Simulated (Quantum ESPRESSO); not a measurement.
## Quantum ESPRESSO run on Cu (I4/mmm, 1 atom in the cell): self-consistent single point

Method: LDA (PZ), PSlibrary PAW (LDA) pseudopotentials (plane waves; Quantum ESPRESSO 7.5).

Input:

```fortran
&control
   calculation = 'scf'
   prefix = 'run'
   outdir = './work'
   pseudo_dir = './'
   verbosity = 'high'
   tprnfor = .true.
   tstress = .true.
/
&system
   ibrav = 7
   A = 2.91016400
   C = 2.73264400
   nat = 1
   ntyp = 1
   ecutwfc = 55
   ecutrho = 330
   occupations = 'smearing'
   smearing = 'gaussian'
   degauss = 0.0073499
/
&electrons
   conv_thr = 1e-10
   mixing_beta = 0.7
/
ATOMIC_SPECIES
Cu    63.5460  Cu.pz-dn-kjpaw_psl.1.0.0.UPF
ATOMIC_POSITIONS angstrom
Cu    0.00000000    0.00000000    0.00000000
K_POINTS automatic
14 14 14  0 0 0
```

Log, with long lists cut:

```
     file Cu.pz-dn-kjpaw_psl.1.0.0.UPF: wavefunction(s)  4S 3D renormalized
     G-vector sticks info
     --------------------
     sticks:   dense  smooth     PW     G-vecs:    dense   smooth      PW
     Sum         547     353    143                 7919     4281    1075

     bravais-lattice index     =            7
     lattice parameter (alat)  =       5.4994  a.u.
     unit-cell volume          =      78.0881 (a.u.)^3
     number of atoms/cell      =            1
     number of atomic types    =            1
     number of electrons       =        11.00
     number of Kohn-Sham states=           10
     kinetic-energy cutoff     =      55.0000  Ry
     charge density cutoff     =     330.0000  Ry
     scf convergence threshold =      1.0E-10
     mixing beta               =       0.7000
     number of iterations used =            8  plain     mixing
     Exchange-correlation= SLA  PZ   NOGX NOGC
                           (   1   1   0   0   0   0   0)

     crystal axes: (cart. coord. in units of alat)
               a(1) = (   0.500000  -0.500000   0.469500 )
               a(2) = (   0.500000   0.500000   0.469500 )
               a(3) = (  -0.500000  -0.500000   0.469500 )

     reciprocal axes: (cart. coord. in units 2 pi/alat)
               b(1) = (  1.000000 -1.000000  0.000000 )
               b(2) = (  0.000000  1.000000  1.064963 )
               b(3) = ( -1.000000  0.000000  1.064963 )

     ./Cu.pz-dn-kjpaw_psl.1.0.0.UPF
     Pseudo is Projector augmented-wave + core cor, Zval = 11.0
     Shape of augmentation charge: PSQ
     Using radial grid of 1199 points,  6 beta functions with:
     Q(r) pseudized with 0 coefficients

     atomic species   valence    mass     pseudopotential
     Cu               11.00    63.54600     Cu( 1.00)

     16 Sym. Ops., with inversion, found

     point group D_4h(4/mmm)
     there are 10 classes
   Cartesian axes

     site n.     atom                  positions (alat units)
         1        Cu     tau(   1) = (   0.0000000   0.0000000   0.0000000  )

   Crystallographic axes

     site n.     atom                  positions (cryst. coord.)
         1        Cu     tau(   1) = (  0.0000000  0.0000000  0.0000000  )

     number of k points=   244  Gaussian smearing, width (Ry)=  0.0073
                       cart. coord. in units 2pi/alat
        k(    1) = (   0.0000000   0.0000000   0.0000000), wk =   0.0007289
        k(    2) = (  -0.0714286   0.0000000   0.0760688), wk =   0.0058309
        k(    3) = (  -0.1428571   0.0000000   0.1521375), wk =   0.0058309
   [... 241 lines left out ...]

     Dense  grid:     7919 G-vectors     FFT dimensions: (  27,  27,  27)

     Smooth grid:     4281 G-vectors     FFT dimensions: (  24,  24,  24)

     Initial potential from superposition of free atoms

     starting charge      10.9998, renormalised to      11.0000

     Self-consistent Calculation

     iteration #  1     ecut=    55.00 Ry     beta= 0.70
     Davidson diagonalization with overlap

---- Real-time Memory Report at c_bands before calling an iterative solver
            68 MiB given to the printing process from OS
            32 MiB allocation reported by mallinfo(arena+hblkhd)
------------------
     ethr =  1.00E-02,  avg # of iterations =  3.9

     Threshold (ethr) on eigenvalues was too large:
     Diagonalizing with lowered threshold

     Davidson diagonalization with overlap

---- Real-time Memory Report at c_bands before calling an iterative solver
            90 MiB given to the printing process from OS
            55 MiB allocation reported by mallinfo(arena+hblkhd)
------------------
     ethr =  6.59E-04,  avg # of iterations =  1.1

     total energy              =    -207.93489495 Ry
     estimated scf accuracy    <       0.07265052 Ry

     iteration #  2     ecut=    55.00 Ry     beta= 0.70
     Davidson diagonalization with overlap

---- Real-time Memory Report at c_bands before calling an iterative solver
            91 MiB given to the printing process from OS
            56 MiB allocation reported by mallinfo(arena+hblkhd)
------------------
     ethr =  6.60E-04,  avg # of iterations =  2.1

     total energy              =    -207.93784739 Ry
     estimated scf accuracy    <       0.26707678 Ry

     iteration #  3     ecut=    55.00 Ry     beta= 0.70
     Davidson diagonalization with overlap

---- Real-time Memory Report at c_bands before calling an iterative solver
            91 MiB given to the printing process from OS
            56 MiB allocation reported by mallinfo(arena+hblkhd)
------------------
     ethr =  6.60E-04,  avg # of iterations =  2.0

     total energy              =    -207.97912446 Ry
     estimated scf accuracy    <       0.00018202 Ry

   [... 2 blocks of this kind left out ...]

     iteration #  6     ecut=    55.00 Ry     beta= 0.70
     Davidson diagonalization with overlap

---- Real-time Memory Report at c_bands before calling an iterative solver
            91 MiB given to the printing process from OS
            56 MiB allocation reported by mallinfo(arena+hblkhd)
------------------
     ethr =  6.03E-09,  avg # of iterations =  2.1

     total energy              =    -207.97920295 Ry
     estimated scf accuracy    <          2.2E-09 Ry

     iteration #  7     ecut=    55.00 Ry     beta= 0.70
     Davidson diagonalization with overlap

---- Real-time Memory Report at c_bands before calling an iterative solver
            91 MiB given to the printing process from OS
            57 MiB allocation reported by mallinfo(arena+hblkhd)
------------------
     ethr =  1.99E-11,  avg # of iterations =  3.7

     End of self-consistent calculation

          k = 0.0000 0.0000 0.0000 (   555 PWs)   bands (ev):

     3.0104   9.2138   9.4771   9.4771  10.2894  10.5752  37.4857  37.4857
    39.3054  41.0113

     occupation numbers
     1.0000   1.0000   1.0000   1.0000   1.0000   1.0000   0.0000   0.0000
     0.0000   0.0000

          k =-0.0714 0.0000 0.0761 (   547 PWs)   bands (ev):

     3.2144   9.2265   9.4703   9.5025  10.2934  10.5449  36.2692  36.8104
    37.3639  39.1190

     occupation numbers
     1.0000   1.0000   1.0000   1.0000   1.0000   1.0000   0.0000   0.0000
     0.0000   0.0000

   [... 242 blocks of this kind left out ...]

     the Fermi energy is    12.5913 ev

!    total energy              =    -207.97920296 Ry
     estimated scf accuracy    <          3.0E-11 Ry
     smearing contrib. (-TS)   =      -0.00020655 Ry
     internal energy E=F+TS    =    -207.97899641 Ry

     The total energy is F=E-TS. E is the sum of the following terms:
     one-electron contribution =     -27.23320678 Ry
     hartree contribution      =      30.23791996 Ry
     xc contribution           =     -43.85193271 Ry
     ewald contribution        =     -81.76131762 Ry
     one-center paw contrib.   =     -85.37045926 Ry
      -> PAW hartree energy AE =      98.56413891 Ry
      -> PAW hartree energy PS =     -97.81738482 Ry
      -> PAW xc energy AE      =    -129.71402008 Ry
      -> PAW xc energy PS      =      43.59680673 Ry
      -> total E_H with PAW    =      30.98467405 Ry
      -> total E_XC with PAW   =    -129.96914606 Ry

     convergence has been achieved in   7 iterations

     Forces acting on atoms (cartesian axes, Ry/au):

     atom    1 type  1   force =     0.00000000    0.00000000    0.00000000

     Total force =     0.000000     Total SCF correction =     0.000000

          total   stress  (Ry/bohr**3)                   (kbar)     P=      -96.19
  -0.00063611   0.00000000   0.00000000          -93.58        0.00        0.00
   0.00000000  -0.00063611  -0.00000000            0.00      -93.58       -0.00
   0.00000000  -0.00000000  -0.00068951            0.00       -0.00     -101.43

   JOB DONE.
```

The run converged in 7 iterations.

This body-centred tetragonal cell (c/a = 0.939) is not copper's stable phase, which is fcc. It comes from a database of computed structures (which also holds hypothetical and non-ambient phases), without a prior relaxation at this level. Its lattice was rescaled by up to half a per cent. Spin polarisation is off. With a pressure of about -10 GPa the cell is away from its equilibrium volume at this level.

Cost on one core of a shared machine: roughly 40 s.
